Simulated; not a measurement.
Cell of (BaO)1/(KF)5 rock salt (001) superlattice on KF, relaxed at this level with a, b, angles of the cell held:

```
CELL_PARAMETERS angstrom
      3.83252     0.00000     0.00000
      0.00000     3.83252     0.00000
      0.00000     0.00000    16.46482
ATOMIC_POSITIONS crystal
  Ba 0.00000 0.00000 0.00000
  O  0.50000 0.50000 0.00000
  K  0.50000 0.50000 0.17049
  F  0.00000 0.00000 0.16939
  K  0.00000 0.00000 0.33537
  F  0.50000 0.50000 0.33581
  K  0.50000 0.50000 0.50000
  F  0.00000 0.00000 0.50000
  K  0.00000 0.00000 0.66463
  F  0.50000 0.50000 0.66419
  K  0.50000 0.50000 0.82951
  F  0.00000 0.00000 0.83061
```

Method: PBE (plane waves to 420 eV, PAW). No spin–orbit coupling. Its k-point mesh 6×6×2, Fermi–Dirac width 0.01 eV.

Problem. Give the plane-averaged electrostatic potential energy of an electron along the normal (the smooth PAW potential), about its mean over the cell.

Solution. (z (Å), V (eV)): (0.000, -8.65); (0.137, -8.22); (0.274, -7.03); (0.412, -5.26); (0.549, -3.10); (0.686, -0.93); (0.823, 0.75); (0.960, 2.13); (1.098, 3.18); (1.235, 3.82); (1.372, 4.13); (1.509, 4.26); (1.646, 4.21); (1.784, 3.98); (1.921, 3.45); (2.058, 2.49); (2.195, 0.67); (2.333, -1.62); (2.470, -3.69); (2.607, -5.20); (2.744, -5.92); (2.881, -5.84); (3.019, -4.95); (3.156, -3.32); (3.293, -1.19); (3.430, 1.03); (3.567, 2.59); (3.705, 3.46); (3.842, 3.98); (3.979, 4.21); (4.116, 4.31); (4.253, 4.29); (4.391, 4.16); (4.528, 3.84); (4.665, 3.23); (4.802, 2.18); (4.939, 0.32); (5.077, -1.97); (5.214, -3.96); (5.351, -5.38); (5.488, -5.99); (5.625, -5.81); (5.763, -4.81); (5.900, -3.09); (6.037, -0.90); (6.174, 1.32); (6.312, 2.82); (6.449, 3.61); (6.586, 4.07); (6.723, 4.28); (6.860, 4.36); (6.998, 4.31); (7.135, 4.15); (7.272, 3.76); (7.409, 3.07); (7.546, 1.81); (7.684, -0.26); (7.821, -2.52); (7.958, -4.39); (8.095, -5.60); (8.232, -5.99); (8.370, -5.60); (8.507, -4.39); (8.644, -2.52); (8.781, -0.26); (8.918, 1.81); (9.056, 3.07); (9.193, 3.76); (9.330, 4.15); (9.467, 4.31); (9.604, 4.36); (9.742, 4.28); (9.879, 4.07); (10.016, 3.61); (10.153, 2.82); (10.291, 1.32); (10.428, -0.90); (10.565, -3.09); (10.702, -4.81); (10.839, -5.81); (10.977, -5.99); (11.114, -5.38); (11.251, -3.96); (11.388, -1.97); (11.525, 0.32); (11.663, 2.18); (11.800, 3.23); (11.937, 3.84); (12.074, 4.16); (12.211, 4.29); (12.349, 4.31); (12.486, 4.21); (12.623, 3.98); (12.760, 3.46); (12.897, 2.59); (13.035, 1.03); (13.172, -1.19); (13.309, -3.32); (13.446, -4.95); (13.583, -5.84); (13.721, -5.92); (13.858, -5.20); (13.995, -3.69); (14.132, -1.62); (14.270, 0.67); (14.407, 2.49); (14.544, 3.45); (14.681, 3.98); (14.818, 4.21); (14.956, 4.26); (15.093, 4.13); (15.230, 3.82); (15.367, 3.18); (15.504, 2.13); (15.642, 0.75); (15.779, -0.93); (15.916, -3.10); (16.053, -5.26); (16.190, -7.03); (16.328, -8.22)
